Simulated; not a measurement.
Take a 12-atom supercell of Nb in the bcc (W type) structure (space group Im-3m, No. 229; a = 3.303 Å) at its relaxed geometry as the base.

Calculations: r2SCAN, spin-orbit coupling left out.

Base values:

| Property | Value |
|---|---|
| Pressure | 0.3 GPa |
| Mean distance from the defect site to its nearest host atoms | 2.86 Å |

Modification: a neutral Ta on a Nb site (arrangement A), atoms relaxed at fixed cell, starting from a slightly rattled geometry.

Estimate the effect on the pressure, largest displacement of a host atom from its site in the perfect cell and mean distance from the defect site to its nearest host atoms.

The pressure is nearly the same (0.3 GPa against 0.4 GPa); the largest displacement of a host atom from its site in the perfect cell comes out as 0.02 Å; the mean distance from the defect site to its nearest host atoms is nearly the same (2.86 Å against 2.87 Å).

The cell is small, so the values are those of an ordered compound at a high defect concentration; dilute-limit values will differ. All final runs are without spin polarisation. The defect cell is not spin-polarised.
